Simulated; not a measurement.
Start from SrTiO3 in the cubic perovskite structure (space group Pm-3m, No. 221; a = 3.936 Å). Axes: x, y, z lie along the cube axes.

(Cell as relaxed with PBE.)

Levels (PAW, earlier PAW set): PBE (420 eV, without spin-orbit coupling); r2SCAN (500 eV, spin-orbit coupling left out).

Each level relaxes its own structure.

```
base                      PBE    r2SCAN
-------------------  --------  --------
volume per atom      12.20 Å³  11.93 Å³
lattice parameter a   3.936 Å   3.908 Å
band gap              1.85 eV   2.27 eV
```

The change: tensile biaxial strain of 0.75 % in the plane normal to [001], as in epitaxy on a mismatched substrate; the out-of-plane cell vector and the atoms relax.

```tsv
quantity	PBE	r2SCAN
energy relative to the base (free energy F)	+1.5 meV/atom	[?]
band gap	1.80 eV	[?]
out-of-plane strain	-0.46 %	[?]
pressure (mean of the normal stresses, compression positive)	-1.68 GPa	[?]
```

Problem. Predict the r2SCAN column.

Solution. 
- energy relative to the base (free energy F), r2SCAN: +1.6 meV/atom
- band gap, r2SCAN: 2.22 eV
- out-of-plane strain, r2SCAN: -0.45 %
- pressure (mean of the normal stresses, compression positive), r2SCAN: -1.89 GPa

PBE's band gap lies 0.42 eV below r2SCAN's; PBE's pressure lies 0.21 GPa above r2SCAN's. Neither level is exact; r2SCAN is the comparison here, not a measurement.

No phonon test of stability was made. The final runs are not spin-polarised. Many cubic perovskites are stable only at high temperature; tilts and polar distortions were not tested.
